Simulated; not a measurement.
Functionals compared on Cl on the 1x1 (001) surface of tetragonal WSi2 (cut with top plane Si), one in a 2x2 cell, started at the site 'top Si', in the program (plane waves, PAW). The structure was relaxed with PBE; the other rows are single points on it, each with its references at the same level. Cutoff 420 eV (500 eV for r2SCAN).

Model: 25-atom slab, 6.4 Å thick at the start under the adsorbate (thin: gaps and levels are the slab's own), 5x5x1 mesh, Fermi-Dirac 0.1 eV, dipole correction, 12 atoms held, the rest relaxed; start symmetry kept, larger cells not searched; no spin, no spin-orbit, no U, no dispersion correction. At the end it is bonded to Si. In PBE it is, or lies within 0.03 eV of, the lowest of the starts that converged. These notes are the PBE run's. Adsorption energies are against ½ Cl2(g). A negative adsorption energy means that the adsorbate is more stable on the surface than in its reference.

```csv
functional,adsorption energy (eV),work function of the top face (eV),change of the work function (eV),rough cost of the single point
PBE,-2.19,4.98,0.50,–
RPBE,(withheld),(withheld),(withheld),about 60 core-seconds (a rough figure)
r2SCAN,-2.37,5.06,0.47,around 110 core-seconds (rough)
```

**Question.** Fill in the missing entries.

**Answer.** 
- RPBE, adsorption energy (eV): -2.08
- RPBE, work function of the top face (eV): 4.91
- RPBE, change of the work function (eV): 0.49

The program is a first-principles code.
